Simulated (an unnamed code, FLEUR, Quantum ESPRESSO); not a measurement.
# Code comparison for LaSi₂Ir₂ (I4/mmm, 5 atoms in the cell)

Self-consistent single point.

```
La(SiIr)2
1.0
   -2.06493     2.06493     5.17361
    2.06493    -2.06493     5.17361
    2.06493     2.06493    -5.17361
La Si Ir
1 2 2
Direct
  0.00000   0.00000   0.00000
  0.62904   0.62904   0.00000
  0.37096   0.37096   0.00000
  0.25000   0.75000   0.50000
  0.75000   0.25000   0.50000
```

Shared settings, as the unnamed code writes them: kpoints.mp_grid.grid = 9 9 9; scf.occupations.method = gaussian; scf.occupations.width = 0.02 Ry. Potentials and cutoffs stand in the table.

```csv
code,model,pressure (GPa),largest force (eV/Å),cutoff
Quantum ESPRESSO,"LDA (PZ), GBRV 1.5 ultrasoft (LDA) pseudopotentials",-6.75,0.021,40 Ry
unnamed code,"LDA (PW92), PAW files made with PBE",-6.58,0.045,30.9 Ry
FLEUR,"LDA (Perdew-Zunger), all-electron FLAPW (FLEUR), scalar-relativistic valence",–,0.013,Kmax 3.9 1/bohr
```

A dash marks a value that a program does not give, or that is left out as unsure.

On the unnamed code's run: spin-orbit coupling is off. Spin polarisation is off.

The spread over the programs that give each value: pressure within 0.17 GPa; size of the largest force within 0.032 eV/Å. The forces act on the Si atoms along z, and FLEUR's point the opposite way to those of the other two programs, so the sizes alone make the agreement look better than it is.

FLEUR treats all electrons, but the usual bases taken here (sphere radii, linearisation, local orbitals, empty states) were not tested for convergence, so the values are no reference for the others. The unnamed code's pressure is given at a fixed set of plane waves, as the other plane-wave codes print theirs. The same LDA comes in different parametrisations, which differ slightly.

The starting cell comes from a database of computed structures (which also holds hypothetical and non-ambient phases and stackings), without a prior relaxation at this level.

Left out of this page: Elk (not drawn, or without a comparable value).

Keys are those of the unnamed code.
